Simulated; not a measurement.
Pressure series in BN

Consider BN in the wurtzite structure (space group P6_3mc, No. 186).

```xyz
4
Lattice="2.5232 0.0000 0.0000 -1.2616 2.1852 0.0000 0.0000 0.0000 4.1751" Properties=species:S:1:pos:R:3 pbc="T T T"
B      0.0000     1.4568     0.0013
B      1.2616     0.7284     2.0888
N      0.0000     1.4568     1.5644
N      1.2616     0.7284     3.6520
```

Cell and atoms are relaxed at each pressure.

All numbers come from LDA (PAW, no spin-orbit coupling).

| change | shortest interatomic distance | band gap |
|---|---|---|
| base | 2.926 bohr | 4.93 eV |
| pressure −2 GPa | 2.931 bohr | ? |
| pressure −1 GPa | 2.928 bohr | 4.93 eV |
| pressure 0.9 GPa | 2.924 bohr | 4.92 eV |
| pressure 4.5 GPa | 2.915 bohr | 4.90 eV |
| pressure 9 GPa | 2.905 bohr | ? |
| pressure 15 GPa | 2.892 bohr | 4.85 eV |
| pressure 22.5 GPa | 2.877 bohr | 4.81 eV |
| pressure 30 GPa | ? | 4.77 eV |

Task: Some entries are withheld; estimate them.

Result: 
- pressure −2 GPa, band gap: 4.94 eV
- pressure 9 GPa, band gap: 4.88 eV
- pressure 30 GPa, shortest interatomic distance: 2.863 bohr

Load acts through the strain it causes; cell and atoms are relaxed under it. No phonon test of stability was made. Competing high-pressure phases were not computed.
